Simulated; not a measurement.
# Ag on the 1x1 (10-10) surface of wurtzite AlN (cut with top plane Al + N), one in a 2x1 cell, started at the site 'hollow Al-Al-N-N'

Calculation: PBE (plane waves to 420 eV, PAW).

Slab: 33 atoms, 8.9 Å thick at the start under the adsorbate (thin: gaps and levels are the slab's own); k 3x4x1, smearing 0.01 eV, dipole-corrected; 16 atoms held, the rest relaxed; no symmetry held; spin-polarised, ending with about 1.0 μB a cell; orders that need a larger cell were not tried, no spin-orbit, no U, no dispersion correction. At the end its four nearest host atoms are 2 N and 2 Al. In PBE this state lies 0.33 eV over the lowest of the starts that converged ('hollow Al').

* **adsorption energy against an atom of fcc Ag**: 34.1 kcal/mol
* **change of the step from the bottom to the top vacuum level, against the clean slab**: -0.094 eV
* **energy released by relaxation**: 0.20 eV
* **height of the binding atom over the mean of the host atoms within 0.3 Å of the top one**: 1.947 Å
* **magnetic moment of the cell**: 1.00 μB
* **nearest host atoms of the binding atom**: N at 2.55 Å, N at 2.57 Å, Al at 2.71 Å
* **largest move of a host atom**: 0.13 Å
* **cost**: about 10 core-minutes (a rough figure)

A negative adsorption energy means that the adsorbate is more stable on the surface than in its reference.
